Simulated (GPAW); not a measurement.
A relaxation of the atoms of a sheet of PtS2 (3 atoms in the cell) with GPAW.

Computed with PBE, GPAW PAW datasets PBE (gpaw-data 1.0.1) (plane waves; GPAW).

The change in words: atoms moved at random; convergence.density: default → 1e-05 e/electron; optimizer: default → BFGS; fmax: default → 0.1 eV/Å. Reference geometry:
```yaml
crystal:
  lattice:
    - [3.43474, 0.00000, 0.00000]
    - [-1.71737, 2.97457, 0.00000]
    - [0.00000, 0.00000, 16.79262]
  atoms:
    - { symbol: Pt, position: [0.01441, 0.00112, 0.50443] }
    - { symbol: S, position: [0.37959, 0.69009, 0.58033] }
    - { symbol: S, position: [0.60599, 0.30879, 0.41524] }
```

Reference input (self-consistent single point, DFT PBE, plane waves, GPAW PAW datasets PBE (gpaw-data 1.0.1)): mode = pw; ecut = 550 eV; xc = PBE; kpts = 7 7 1; mesh shift (steps) = 0 0 0; occupations.name = methfessel-paxton; occupations.width = 0.272 eV; occupations.order = 1; nbands = -9; symmetry.symmorphic = false; symmetry.tolerance = 0.0005; maxiter = 100. This run's input differs from it in these lines:

```diff
@@ -1,2 +1,3 @@
 from ase import Atoms
+from ase.optimize import BFGS
 from ase.units import GPa
@@ -8,5 +9,5 @@
                     [0.000000, 0.000000, 16.792624]],
-              scaled_positions=[[0.014412, 0.001115, 0.504428],
-                                [0.379593, 0.690093, 0.580329],
-                                [0.605995, 0.308792, 0.415242]],
+              scaled_positions=[[0.018014, 0.003812, 0.505606],
+                                [0.365808, 0.685434, 0.583005],
+                                [0.616178, 0.310754, 0.411388]],
               pbc=True)
@@ -18,2 +19,3 @@
             nbands=-9,
+            convergence={'density': 1e-05},
             symmetry={'symmorphic': False, 'tolerance': 0.0005},
@@ -23,2 +25,8 @@
 atoms.calc = calc
+
+opt = BFGS(atoms, logfile='-')
+converged = opt.run(fmax=0.1, steps=40)
+print('Relaxation converged:', converged)
+print('Cell:', atoms.cell.cellpar().round(4))
+print(atoms.get_scaled_positions().round(5))
```

Output, abridged:

```
     iter     time        total  log10-change:
                         energy   eigst   dens
iter:   1 --:--:--   -16.535860
iter:   2 --:--:--   -16.003766   -0.95  -1.22
iter:   3 --:--:--   -15.301140   -1.42  -1.29
iter:   4 --:--:--   -15.229855   -1.97  -1.43
iter:   5 --:--:--   -15.191675   -2.43  -1.50
iter:   6 --:--:--   -15.226218   -1.80  -1.55
iter:   7 --:--:--   -15.163726   -2.43  -1.70
iter:   8 --:--:--   -15.178875   -2.29  -1.85
iter:   9 --:--:--   -15.113060   -2.86  -1.77
iter:  10 --:--:--   -15.113211   -3.96  -2.82
iter:  11 --:--:--   -15.113192c  -4.56  -2.94
iter:  12 --:--:--   -15.113200c  -4.17  -2.99
iter:  13 --:--:--   -15.113102c  -4.75  -3.18
iter:  14 --:--:--   -15.113109c  -5.17  -3.46
iter:  15 --:--:--   -15.113135c  -5.10  -3.48
   [... 2 lines left out ...]
iter:  18 --:--:--   -15.113118c  -6.22  -4.37
iter:  19 --:--:--   -15.113118c  -6.63  -4.46
iter:  20 --:--:--   -15.113118c  -6.97  -4.54
iter:  21 --:--:--   -15.113118c  -7.22  -4.55
iter:  22 --:--:--   -15.113118c  -7.40c -4.61
iter:  23 --:--:--   -15.113118c  -7.56c -4.69
iter:  24 --:--:--   -15.113118c  -7.63c -4.83
iter:  25 --:--:--   -15.113118c  -8.12c -5.18c
Converged after 25 iterations.

Dipole moment: (-1.067596, -0.279492, 0.022748) |e|*Ang

Energy contributions relative to reference atoms: (reference = -522090.602563)

Kinetic:         -5.919962
Potential:       +1.832528
External:        +0.000000
XC:             -10.743060
Entropy (-ST):   +0.013812
Local:           -0.291833
SIC:             +0.000000
--------------------------
Free energy:    -15.108514
Extrapolated:   -15.113118

Showing only first 2 kpts
 Kpt  Band  Eigenvalues  Occupancy
  0    12     -1.95725    2.00000
  0    13     -1.69960    2.00007
  0    14      0.45207   -0.00000
  0    15      0.81566   -0.00000

  1    12     -2.00586    2.00000
  1    13     -1.82330    2.00000
  1    14     -0.34918   -0.02860
  1    15      0.58927   -0.00000

Fermi level: -0.83971

Gap: 0.850 eV
Transition (v -> c):
   [... lines left out ...]
Direct gap: 1.403 eV
Atomic positions and initial magnetic moments
Free energy:    -15.229773
Fermi level: -0.78707
Gap: 0.996 eV
Direct gap: 1.517 eV
Atomic positions and initial magnetic moments
Free energy:    -15.484718
Fermi level: -0.50841
Gap: 1.606 eV
   [... lines left out ...]
BFGS:    6 --:--:--      -15.569300        0.083114
Relaxation converged: True
Cell: [  3.4347   3.4347  16.7926  90.      90.     120.    ]
[[0.99995 0.99988 0.50001]
 [0.33515 0.66702 0.57791]
 [0.66487 0.3331  0.42207]]
Energy (eV): -15.573929
Stress tensor:
    -0.017860    -0.000481     0.000867
    -0.000481    -0.017708     0.000137
     0.000867     0.000137    -0.000710
Stress (GPa, Voigt): [-2.8614 -2.8371 -0.1138  0.0219  0.139  -0.0771]
```

The run converged. GPAW prints stress with tension positive. 

Summary of the result:
- Free energy E − TS (from the program's reference atoms) = -15.5693 eV
- Fermi level (on the code's own zero) = -0.45 eV
- Pressure averaged over the cell with its vacuum = 1.94 GPa
- Largest force (vector length) = 0.083 eV/Å
- Relaxation steps = 6

The starting cell was generated: these elements placed on a structure prototype, without a prior relaxation; it need not be a known phase or ordering of this composition. Its atoms were displaced at random. For this run, on top of that: atoms moved at random. Spin-orbit coupling is off. Spin polarisation is off. The log's line on a gap gives a spacing of levels on this mesh, which the program prints for metals too.

Cost on one core of a shared machine: roughly 8 min.
